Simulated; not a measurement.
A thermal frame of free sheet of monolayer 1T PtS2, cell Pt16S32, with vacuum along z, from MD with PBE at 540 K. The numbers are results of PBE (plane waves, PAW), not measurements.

plane-wave cutoff: 420 eV
k-points: Γ only
Fermi-Dirac width: 0.050 eV
spin: not polarised; no spin-orbit coupling

A check of the k-sampling: on the last frame of the same run a denser mesh moved the PBE forces by 0.032 eV/Å rms and the free energy by -13 meV/atom.

```yaml
crystal:
  lattice:
    - [14.30144, 0.00000, 0.00000]
    - [-7.15072, 12.38544, 0.00000]
    - [0.00000, 0.00000, 15.45608]
  atoms:
    - { symbol: S, position: [0.10320, 0.17052, 0.57334] }
    - { symbol: S, position: [0.18829, 0.09099, 0.42171] }
    - { symbol: Pt, position: [0.01542, 0.00602, 0.50008] }
    - { symbol: S, position: [0.10409, 0.43454, 0.57364] }
    - { symbol: S, position: [0.19229, 0.34995, 0.42256] }
    - { symbol: Pt, position: [0.02254, 0.26506, 0.50599] }
    - { symbol: S, position: [0.11768, 0.67719, 0.57126] }
    - { symbol: S, position: [0.18822, 0.58650, 0.40675] }
    - { symbol: Pt, position: [0.01925, 0.51128, 0.49399] }
    - { symbol: S, position: [0.09964, 0.92862, 0.59013] }
    - { symbol: S, position: [0.19327, 0.85447, 0.41853] }
    - { symbol: Pt, position: [0.01638, 0.76098, 0.50362] }
    - { symbol: S, position: [0.34479, 0.17444, 0.57965] }
    - { symbol: S, position: [0.42478, 0.09359, 0.41511] }
    - { symbol: Pt, position: [0.26130, 0.00866, 0.50593] }
    - { symbol: S, position: [0.34794, 0.41450, 0.58203] }
    - { symbol: S, position: [0.43156, 0.34109, 0.41444] }
    - { symbol: Pt, position: [0.26634, 0.25651, 0.49585] }
    - { symbol: S, position: [0.34777, 0.67697, 0.58899] }
    - { symbol: S, position: [0.43717, 0.59057, 0.43963] }
    - { symbol: Pt, position: [0.27249, 0.51397, 0.50685] }
    - { symbol: S, position: [0.34713, 0.92994, 0.57708] }
    - { symbol: S, position: [0.43506, 0.84007, 0.41615] }
    - { symbol: Pt, position: [0.27677, 0.76411, 0.49045] }
    - { symbol: S, position: [0.59090, 0.15928, 0.57814] }
    - { symbol: S, position: [0.67567, 0.09260, 0.42032] }
    - { symbol: Pt, position: [0.51640, 0.00800, 0.49602] }
    - { symbol: S, position: [0.59506, 0.41634, 0.58826] }
    - { symbol: S, position: [0.67224, 0.34180, 0.41815] }
    - { symbol: Pt, position: [0.51126, 0.25803, 0.49789] }
    - { symbol: S, position: [0.59827, 0.68117, 0.58355] }
    - { symbol: S, position: [0.68398, 0.59743, 0.43141] }
    - { symbol: Pt, position: [0.52135, 0.50221, 0.50877] }
    - { symbol: S, position: [0.60475, 0.93051, 0.58083] }
    - { symbol: S, position: [0.68934, 0.84556, 0.42763] }
    - { symbol: Pt, position: [0.52534, 0.77287, 0.50651] }
    - { symbol: S, position: [0.85039, 0.17668, 0.58723] }
    - { symbol: S, position: [0.93203, 0.09740, 0.42314] }
    - { symbol: Pt, position: [0.76602, 0.00865, 0.50080] }
    - { symbol: S, position: [0.84534, 0.42419, 0.57696] }
    - { symbol: S, position: [0.92701, 0.34360, 0.41267] }
    - { symbol: Pt, position: [0.76523, 0.26087, 0.50090] }
    - { symbol: S, position: [0.85934, 0.68117, 0.58285] }
    - { symbol: S, position: [0.93355, 0.58452, 0.41879] }
    - { symbol: Pt, position: [0.76348, 0.50751, 0.50254] }
    - { symbol: S, position: [0.86162, 0.94141, 0.58949] }
    - { symbol: S, position: [0.91955, 0.83033, 0.42772] }
    - { symbol: Pt, position: [0.76391, 0.75814, 0.50844] }
```

### Question
Give the forces on all atoms (eV/Å), the Kohn-Sham gap at the supercell's Γ point.

### Answer

| atom | Fx Fy Fz |
|---|---|
| S1 | -0.487 0.681 0.725 |
| S2 | -1.076 -0.519 -0.794 |
| Pt3 | -0.118 0.420 -0.258 |
| S4 | -0.234 -0.405 1.034 |
| S5 | -0.831 -0.236 -0.042 |
| Pt6 | -0.576 -0.819 -1.410 |
| S7 | -1.382 0.065 0.296 |
| S8 | -0.015 0.611 1.289 |
| Pt9 | 0.497 -0.496 -0.045 |
| S10 | -0.188 -0.549 -0.911 |
| S11 | -0.617 -1.127 -0.028 |
| Pt12 | 1.568 -0.326 -0.755 |
| S13 | 0.328 0.444 0.434 |
| S14 | 0.298 -0.343 0.474 |
| Pt15 | 0.991 0.501 -0.654 |
| S16 | -0.114 0.631 0.372 |
| S17 | 0.377 0.352 0.715 |
| Pt18 | 0.043 0.376 0.247 |
| S19 | 0.204 0.743 -0.943 |
| S20 | 0.582 0.903 -1.374 |
| Pt21 | 0.057 -0.696 -0.375 |
| S22 | 1.100 -1.036 0.222 |
| S23 | 0.925 0.820 -0.412 |
| Pt24 | -1.340 -0.828 0.939 |
| S25 | -0.363 2.101 0.323 |
| S26 | 1.335 0.158 -0.256 |
| Pt27 | -1.079 -0.543 -0.073 |
| S28 | 0.728 0.017 -0.435 |
| S29 | 0.930 0.127 0.476 |
| Pt30 | 0.482 -0.951 0.612 |
| S31 | 0.427 -0.631 1.038 |
| S32 | 0.095 -0.580 -0.493 |
| Pt33 | -2.212 1.111 -0.253 |
| S34 | -0.683 0.833 0.266 |
| S35 | -0.488 -0.298 -0.471 |
| Pt36 | -0.277 -3.121 -0.480 |
| S37 | -0.162 0.372 -1.055 |
| S38 | 0.609 -0.117 0.001 |
| Pt39 | 0.330 1.692 0.804 |
| S40 | 0.770 0.381 0.123 |
| S41 | 0.560 -0.328 1.209 |
| Pt42 | -0.344 -0.874 -0.434 |
| S43 | -0.595 -1.042 0.361 |
| S44 | -1.318 1.383 0.090 |
| Pt45 | 0.499 0.252 0.054 |
| S46 | -0.553 -0.967 -0.649 |
| S47 | 1.050 1.061 -0.417 |
| Pt48 | 0.266 0.797 0.919 |
Kohn-Sham gap at the supercell's Γ point: 1.29 eV
